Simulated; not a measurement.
Consider the following.

Host crystal: corundum, with a band gap (PBE, scalar-relativistic without spin-orbit coupling).

End structure of Ru on the 1x1 (0001) surface of corundum (cut with top plane Al), one in a 1x1 cell, started at the site 'top O':

```yaml
crystal:
  lattice:
    - [4.80875, 0.00000, 0.00000]
    - [-2.40438, 4.16450, 0.00000]
    - [0.00000, 0.00000, 27.50000]
  atoms:
    - { symbol: Al, position: [0.66667, 0.33333, 0.37743] }
    - { symbol: O, position: [0.65631, 0.68187, 0.38078] }
    - { symbol: O, position: [0.31813, 0.97443, 0.38078] }
    - { symbol: O, position: [0.02557, 0.34369, 0.38078] }
    - { symbol: Al, position: [0.00000, 0.00000, 0.41229] }
    - { symbol: Al, position: [0.33333, 0.66667, 0.42276] }
    - { symbol: O, position: [0.31288, 0.31024, 0.45957] }
    - { symbol: O, position: [0.99736, 0.68712, 0.45957] }
    - { symbol: O, position: [0.68976, 0.00264, 0.45957] }
    - { symbol: Al, position: [0.66673, 0.33330, 0.49194] }
    - { symbol: Al, position: [0.00021, 0.00024, 0.50842] }
    - { symbol: O, position: [0.97484, 0.33365, 0.53989] }
    - { symbol: O, position: [0.66673, 0.64128, 0.53994] }
    - { symbol: O, position: [0.35894, 0.02583, 0.53993] }
    - { symbol: Al, position: [0.33342, 0.66667, 0.57271] }
    - { symbol: Al, position: [0.66693, 0.33427, 0.58760] }
    - { symbol: O, position: [0.64921, 0.98512, 0.61851] }
    - { symbol: O, position: [0.33777, 0.35437, 0.61915] }
    - { symbol: O, position: [0.01752, 0.66356, 0.61875] }
    - { symbol: Al, position: [0.00139, 0.99959, 0.64541] }
    - { symbol: Ru, position: [0.34130, 0.68079, 0.68067] }
```

Set-up: 21 atoms, 6.7 Å thick at the start under the adsorbate (thin: gaps and levels are the slab's own); mesh 6x6x1; 0.01 eV smearing; dipole correction on; 9 atoms held, the rest relaxed; no symmetry held; spin-polarised, ending with about 2.4 μB a cell, a value that depends on the mesh; orders that need a larger cell were not tried, no spin-orbit, no U, no dispersion correction. The slab shows no gap over 0.04 eV on its mesh. At the end it is bonded to 4 Al + 3 O. In PBE it is, or lies within 0.03 eV of, the lowest of the starts that converged.

A negative adsorption energy means that the adsorbate is more stable on the surface than in its reference.

Problem. Give the adsorption energy against an atom of hcp Ru at the level PBE run with an electronic-structure code.

Solution. 4.76 eV

Problem. What is the computed change of the step from the bottom to the top vacuum level, against the clean slab (PBE)?

Solution. -0.11 eV

Problem. What is the computed work function of the top face (PBE)?

Solution. 4.11 eV
